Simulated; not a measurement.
Consider HfSiO$_{4}$ (space group I4_1/amd, No. 141; a = 6.645 Å, c = 6.014 Å).

Structures relaxed with PBE (PAW, scalar-relativistic without spin-orbit coupling).

Base:

Simulated powder pattern, Cu Kα, λ = 1.54184 Å (kinematic, ideal powder, no thermal factors, no anomalous dispersion; the 8 strongest lines at most, above 2 %, up to 2θ = 90°):

```
2θ (°)  I/Imax (%)    hkl
------  ----------  -----
19.91           88  (101)
26.83          100  (200)
33.64           34  (211)
35.44           74  (112)
38.31           22  (220)
43.54           24  (301)
51.89           22  (321)
53.17           62  (312)
```

Now apply this change: Li takes the place of Hf on all its sites; the structure is relaxed again.

After the change:

Simulated powder pattern, Cu Kα, λ = 1.54184 Å (kinematic, ideal powder, no thermal factors, no anomalous dispersion; the 8 strongest lines at most, above 2 %, up to 2θ = 90°):

```tsv
2θ (°)	I/Imax (%)	hkl
18.51	100	(101)
28.83	32	(200)
31.22	50	(112)
34.48	24	(211)
37.52	95	(202)
52.61	18	(312)
59.73	20	(400)
65.13	30	(224)
```

The indices refer to each structure's own conventional cell; one index is shown for lines that coincide.

LiSiO4 was run as a ferromagnet, with 6 μB per primitive cell, mostly on oxygen; other magnetic orders were not ruled out. Whether these cells are dynamically stable was not tested. As relaxed here, LiSiO4 is a hypothetical phase, not in the database extracts checked. LiSiO4 kept the space group I4_1/amd but changed shape markedly on relaxing: Li has four nearest O neighbours where Hf had eight.
